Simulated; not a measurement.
System: antifluorite Na₂Te. Method: Hartree–Fock (PAW).

Numerical settings: plane-wave cutoff 460 eV, 6×6×6 k mesh, Fermi–Dirac smearing 0.01 eV, scalar-relativistic PAW data made under PBE.

Computed at the level's own relaxed cell.

Task: What does this level give for the volume per atom, bulk modulus B0, band gap and lattice parameter a?

Result: 
- volume per atom: 34.81 Å³/atom
- bulk modulus B0: 18.0 GPa
- band gap: 7.93 eV (on the SCF k mesh)
- lattice parameter a: 7.476 Å

Note: the volume lies 7 % above that of the published cell.

Spin–orbit coupling is not included; with these elements it can move the gap by several tenths of an eV or more.

Static lattice: no zero-point or thermal effects.

It cost about 21 core-minutes (a rough figure) of CPU time.
